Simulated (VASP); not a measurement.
**IrO2: stress against strain**

IrO2 (rutile, P4_2/mnm, 10.608 Å³/atom and stress up to 0.16 GPa in the relaxed cell, c along z) under a strain ε along c (axis z), the other axes held. PBEsol in VASP (plane waves, PAW), 600 eV, 10×10×14 Γ-centred mesh, Methfessel-Paxton smearing 0.10 eV; ions are relaxed, or left where forces stay under 0.02 eV/Å, within the symmetry of each cell. Stress is positive for a compressed cell.

Here s stands for strain and y for stress zz.

| strain (%) | stress zz (GPa) |
|---|---|
| -1.50 | 10.31 |
| -1.00 | 6.86 |
| -0.50 | 3.45 |
| 0.00 | -0.06 |
| 0.50 | -3.20 |
| 1.00 | -6.43 |
| 1.50 | -9.61 |
| 3.00 | ? |

Taking a straight line for y over the 7 complete rows: Means: s 0, y 0.189. About the means, the sum of products is -46.495 and the sum of squares of s is 7.0000; the slope is their ratio. Least squares gives y = 0.189 - 6.6421·s. Residuals (row less fit): 0.158, 0.029, -0.060, -0.249, -0.068, 0.023, 0.164; standard error 0.157 (degrees of freedom: 5). The slope gives the elastic constant C33 = about 660 GPa.

Q: What does the fit predict for y at s = 3.00, and how far is the calculated value from it?

A: y = 0.189 - 6.6421 × 3.0 = -19.737 GPa. The calculation gives -18.76 GPa, 0.977 GPa above the prediction (3.4 % of the range of y in the table). The row lies outside the fitted rows, so this is an extrapolation. From the scatter of the fitted rows alone, a prediction at this place has a standard error of 0.245 GPa, so the miss is 4.0 times that.

A polynomial of degree 2 through the 12 other runs of the series gives -18.80 there, so most of the miss is curvature that the fit leaves out. In a metal these values are sensitive to mesh and smearing; energies are taken to zero smearing, stresses follow the free energy. The runs aren't spin-polarised. Spin-orbit coupling is left out, which can shift these values for the heavy elements here. Rows are the converged runs of the series near zero and its far end, less any whose ions stayed unrelaxed beside relaxed ones; series whose fitted rows scatter by over a few per cent of the range, as at a crossing or softening among them, aren't shown in this form. Most that stay on the fit to the last digits aren't either.
